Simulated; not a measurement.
Given:

End structure of F on the unreconstructed (101) (indexed on the two-atom tetragonal cell) surface of TiAl (top plane Al + Ti), one in a 1x1 cell, started at the site 'hollow Al-Ti-Ti over Al at depth 4.7 Å':

```yaml
crystal:
  lattice:
    - [2.82550, 0.00000, 0.00000]
    - [0.00000, 4.95231, 0.00000]
    - [0.00000, 0.00000, 26.00000]
  atoms:
    - { symbol: Al, position: [0.00000, 0.66085, 0.36361] }
    - { symbol: Ti, position: [0.50000, 0.16285, 0.36891] }
    - { symbol: Al, position: [0.00000, 0.34787, 0.45491] }
    - { symbol: Ti, position: [0.50000, 0.84801, 0.45596] }
    - { symbol: Al, position: [0.00000, 0.02600, 0.54467] }
    - { symbol: Ti, position: [0.50000, 0.52654, 0.54544] }
    - { symbol: Al, position: [0.00000, 0.71525, 0.63257] }
    - { symbol: Ti, position: [0.50000, 0.19157, 0.63282] }
    - { symbol: F, position: [0.00000, 0.40116, 0.68063] }
```

Set-up: 9 atoms, 7.1 Å thick at the start under the adsorbate (thin: gaps and levels are the slab's own); mesh 10x6x1; 0.1 eV smearing; dipole correction on; 4 atoms held, the rest relaxed; held to the start's symmetry, so lower structures may exist; no spin, no spin-orbit, no U, no dispersion correction.

Negative values mean binding.

Problem. Give the change of the vacuum step (top vacuum level less the bottom one) from that of the same slab when clean at the level PBE.

Solution. 0.064 eV

Problem. Predict the work function of the top face from PBE.

Solution. 4.36 eV

Problem. Estimate the change of the work function that PBE returns for this input.

Solution. 0.059 eV

Problem. Predict the adsorption energy against ½ F2(g) from PBE.

Solution. -4.79 eV
